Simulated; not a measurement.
Structure of amorphous Si24O51Gd2 (periodic cell): The frame is taken from the quench, at a set temperature of 300 K (mean kinetic temperature of the stretch 323 K), run with the CHGNet potential and a short-range wall. O atoms were pushed apart under 1.9 Å during the dynamics, to hinder bonds among them. The volume is set by the preparation, not predicted. It is a model cell: composition and starting density were chosen by hand, and all elements were melted together. The stretch lasted under a few ps.

```
Gd2O51Si24
1.0
   10.51685     0.00000     0.00000
    0.00000    10.51685     0.00000
    0.00000     0.00000    10.51685
Si O Gd
24 51 2
Direct
  0.42813   0.11276   0.20644
  0.47105   0.86101   0.32575
  0.50584   0.29995   0.78500
  0.88381   0.88036   0.11898
  0.54003   0.45172   0.54878
  0.24558   0.77660   0.48765
  0.84206   0.23953   0.35648
  0.87316   0.06354   0.88163
  0.71694   0.09800   0.12229
  0.23192   0.21132   0.78381
  0.18607   0.47284   0.84906
  0.20479   0.96227   0.70107
  0.50182   0.73363   0.05495
  0.92759   0.56800   0.81124
  0.39577   0.36579   0.30492
  0.44585   0.89905   0.82652
  0.86982   0.52213   0.30141
  0.36912   0.63892   0.69015
  0.92821   0.84262   0.69347
  0.20775   0.25046   0.04627
  0.95745   0.78133   0.39803
  0.42088   0.45784   0.02847
  0.77364   0.62156   0.04137
  0.09237   0.35421   0.28050
  0.90092   0.86212   0.53537
  0.00225   0.26275   0.36826
  0.78586   0.55653   0.17692
  0.40612   0.61040   0.03311
  0.47812   0.45035   0.40408
  0.87135   0.64854   0.39386
  0.09045   0.28233   0.14122
  0.55055   0.96903   0.74457
  0.17410   0.11819   0.67835
  0.83330   0.95508   0.76070
  0.68575   0.43709   0.57321
  0.32832   0.17846   0.10295
  0.45540   0.38639   0.15643
  0.31419   0.55566   0.80420
  0.47582   0.58630   0.60042
  0.45415   0.35896   0.64248
  0.43088   0.75913   0.76168
  0.57098   0.92779   0.41467
  0.89920   0.71275   0.76547
  0.24742   0.39297   0.32281
  0.07054   0.56332   0.89180
  0.94644   0.96958   0.99758
  0.78784   0.18710   0.22570
  0.64047   0.23807   0.74926
  0.92498   0.18215   0.80854
  0.80043   0.38894   0.36675
  0.74786   0.10782   0.97004
  0.24956   0.92171   0.55844
  0.25081   0.41059   0.99298
  0.16866   0.17818   0.91934
  0.94907   0.86396   0.26307
  0.75088   0.94769   0.16236
  0.46304   0.85985   0.97820
  0.16512   0.35170   0.75571
  0.78631   0.15760   0.47966
  0.29879   0.95351   0.82453
  0.63547   0.67147   0.99872
  0.56574   0.12049   0.14341
  0.86520   0.74855   0.04737
  0.83771   0.52059   0.93581
  0.38555   0.97760   0.25568
  0.38288   0.20325   0.80326
  0.25363   0.66457   0.59348
  0.36718   0.76910   0.39551
  0.41763   0.21156   0.32691
  0.11157   0.76168   0.40560
  0.91753   0.45868   0.70443
  0.07222   0.88201   0.72891
  0.01999   0.48796   0.26728
  0.52057   0.76805   0.20056
  0.50074   0.38600   0.92300
  0.66156   0.00846   0.58481
  0.82600   0.29558   0.66218
```

Method: PBE, scalar-relativistic without spin-orbit coupling (plane waves to 420 eV, PAW). Sampling: the zone centre alone; Fermi-Dirac width 0.01 eV; collinear spin, started from moments on atoms; no Hubbard U, moments started parallel, and no other order was tried (at the end a net moment of 0.0 μB, with unpaired spins of both signs, a broken-symmetry state; no other order was tried).

Task: What static pressure (without the ions' kinetic part) does the frame have on this sampling and cutoff?

Result: -3.3 kbar

Task: Which atoms bear the largest forces, and how large is the r.m.s. force component?

Result: O44 (3.62 eV/Å along [-0.98, -0.09, -0.20]), O71 (3.39 eV/Å along [0.44, 0.85, 0.29]), O38 (3.06 eV/Å along [-0.67, -0.64, 0.37]), Si8 (2.77 eV/Å along [-0.25, -0.66, 0.70]), Si2 (2.71 eV/Å along [-0.41, -0.19, -0.89]), O50 (2.69 eV/Å along [0.33, 0.84, -0.42]), O74 (2.64 eV/Å along [-0.09, 0.38, 0.92]), Si14 (2.45 eV/Å along [0.00, -0.82, 0.57]). The r.m.s. component is 0.94 eV/Å.
